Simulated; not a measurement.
Terminations of the (0001) surface of wurtzite ZnO (Zn plane on top), measured from the surface '2x2 with 2 H on 4 top atoms'. Atoms come from or go to: Al: fcc Al, H: ½ H2(g), I: ½ I2(g), In: tetragonal indium, Mg: hcp Mg, N: ½ N2(g), O: ½ O2(g), S: ⅛ S8(g), Zn: hcp Zn. ΔE is the energy of forming the row's surface from that one (negative: more stable at these reservoirs); the vacuum level's shift is aligned on the shared bottom. No zero-point or thermal terms. These are constructed structures in small cells; real faces may alloy, dewet or reconstruct in larger ones, and not all known structures of the face are among them. Slabs of about 14 Å with all that they carry, Fermi-Dirac smearing of 0.025 eV. Bottom of the slabs: H caps. Relaxed from the named starts with such symmetry as they have, on meshes of like density; energies extrapolated to zero smearing; no spin-orbit coupling, no U. Spin-polarised runs, if any, are marked in brackets, and their order is one that fits the cell; the others ran without spin. Where a second, spin-polarised start was run, the lower counts. A dash marks a value that is undefined for that row (no clear gap, or no work function of a gapped slab) or was not read reliably on its mesh.

The numbers are results of PBE (plane waves to 420 eV, PAW), not measurements.

| surface | atoms added per 1x1 | ΔE per 1x1 (eV) | slab gap (eV) | shift of the vacuum level (eV) | work function (eV) |
|---|---|---|---|---|---|
| SH on every top atom | +0.5 H, +1 S | -0.50 | – | -1.18 | 5.70 |
| 2x2 Mg adatom at T4 | -0.5 H, +0.25 Mg | 0.32 | – | -2.68 | – |
| 2x2 Zn adatom at T4 | -0.5 H, +0.25 Zn | 0.30 | – | -2.38 | – |
| Zn trimer, 2x2 | -0.5 H, +0.75 Zn | 0.35 | – | -2.25 | – |
| 2x2 O adatom at T1 (2 O–Zn bonds formed) | -0.5 H, +0.25 O | -0.55 | 0.42 | -1.04 | – |
| 2x2 O adatom at T4 (1 O–O bonds broke) | -0.5 H, +0.25 O | -0.41 | 0.30 | -0.86 | – |
| 2x2 Al adatom at H3 [spin start, no net moment] | +0.25 Al, -0.5 H | … | – | -2.28 | 3.79 |
| 2x2 with 2 H on 4 top atoms | none | 0.00 | 0.54 | 0.00 | – |
| I on every top atom | -0.5 H, +1 I | -0.53 | – | -1.80 | 4.14 |
| H on every top atom | +0.5 H | 0.76 | – | -1.63 | – |
| 2x2 In adatom at H3 [spin start, no net moment] | -0.5 H, +0.25 In | 0.31 | – | -2.62 | 3.51 |
| 2x2 with 2 NH2 on 4 top atoms (1 N–Zn bonds formed; like top atoms buckled by 0.4 Å) | +0.5 H, +0.5 N | -0.63 | 0.43 | -1.73 | – |

What belongs in the gaps?


- 2x2 Al adatom at H3 [spin start, no net moment], ΔE per 1x1 (eV): 0.51
